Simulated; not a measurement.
**Length of the bonds of metal (Å) in related cells**

A. NaCl (rock salt, Fm-3m)
B. MgO (rock salt, Fm-3m)

Plane-wave PAW calculations with the program, its default PAW set. Each column's cells are at rest at that level. Cells are local rest points, mostly with their start's symmetry. Atoms count as bonded under 1.18 times the sum of their covalent radii (1.35 for H and a metal); two metal atoms count in their first shell alone, and not where both have two or more other neighbours. Mean, with the range where bonds differ.

| cell | PBE | r2SCAN (own geometry) |
|---|---|---|
| A | 2.846 | 2.803 |
| B | 2.127 | 2.102 |

With PBE the value of A exceeds that of B by 0.719 Å. With r2SCAN (own geometry) the value of A exceeds that of B by 0.701 Å.
